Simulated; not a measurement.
zinc blende AlAs, (110) cell, strained to GaAs +1.0% (held in plane at the lattice of GaAs strained by +1 %) (the substrate's cell is 0.1 % off cubic on its mesh, so the two in-plane strains differ): strain +1.34 and +1.23 % in plane, -0.67 % along the normal after relaxing.

```
CELL_PARAMETERS angstrom
      4.10481     0.00000     0.00000
      0.00000     5.79918     0.00000
      0.00000     0.00000     4.02349
ATOMIC_POSITIONS crystal
  Al 0.00000 0.00130 0.00000
  As 0.50000 0.24870 0.00000
  Al 0.50000 0.50130 0.50000
  As 0.00000 0.74870 0.50000
```

Levels used, each named beside its values: PBE (plane waves to 420 eV, PAW); PBE with spin-orbit coupling (plane waves to 420 eV, PAW); HSE06 (plane waves to 420 eV, PAW); HSE06 with spin-orbit coupling (plane waves to 420 eV, PAW). Geometries and values that name no level are of the first. Values not marked SOC have no spin–orbit coupling; PBE gaps are too small against experiment. Its k-point mesh 8×6×8, Fermi–Dirac width 0.01 eV. HSE06 ran on meshes of its own (5×4×5, 4×3×4); its edges and gaps are taken over the mesh and over extra points off it, mostly where PBE has its edges.

All levels ran on one geometry.

```
level       mesh  gap (eV)  valence edge over the mean potential (eV)  conduction edge (eV)
---------  -----  --------  -----------------------------------------  --------------------
PBE        8×6×8      1.43                                       1.03                  2.46
HSE06      5×4×5       [?]                                        [?]                   [?]
PBE+SOC    8×6×8      1.37                                       1.10                  2.46
HSE06+SOC  4×3×4       [?]                                        [?]                   [?]
```

Question: Fill in the missing entries.

Answer: 
- HSE06, gap (eV): 2.06
- HSE06, valence edge over the mean potential (eV): 0.60
- HSE06, conduction edge (eV): 2.65
- HSE06+SOC, gap (eV): 1.99
- HSE06+SOC, valence edge over the mean potential (eV): 0.67
- HSE06+SOC, conduction edge (eV): 2.66
